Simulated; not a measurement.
## TiO2 under a change: O interstitial (started 1.73 Å from the nearest host atom), symmetric start

Base system: a 24-atom supercell of TiO$_{2}$ in the rutile structure (space group P4_2/mnm, No. 136; a = 4.591 Å, c = 2.939 Å) at its relaxed geometry.

The change: a neutral O interstitial (started 1.73 Å from the nearest host atom), symmetric start, atoms relaxed at fixed cell.

All numbers come from PBEsol, PAW, 420 eV (no spin-orbit coupling). k-mesh 5×5×5 (Γ-centred); smearing 0.01 eV (Fermi–Dirac).

```csv
quantity,base,changed,shift
pressure,0.0 GPa,3.3 GPa,+3.3 GPa
gap of the supercell,1.87 eV,1.74 eV,-0.13 eV
total moment of the cell,–,0.0 μB,–
largest displacement of a host atom from its site in the perfect cell,–,0.32 Å,–
Ti neighbours of the added atom at its final site (two host O atoms lie at least as near),–,2 Ti at 2.00 Å (linear),–
```

Rutile TiO$_{2}$ is non-magnetic, and the cell with the added O atom ends without moments too. In so small a cell the defect repeats every few ångströms: this is an ordered compound, not a dilute defect. The defect started on a symmetric site (cell symmetry C2) and relaxed into a more symmetric one (C2/m), so it may sit on a saddle. Seeded moments were not kept for O interstitial (started 1.73 Å from the nearest host atom). Spin-polarised in the final run: O interstitial (started 1.73 Å from the nearest host atom); the other runs are not. The defect cell is spin-polarised and ends with 0.0 μB.
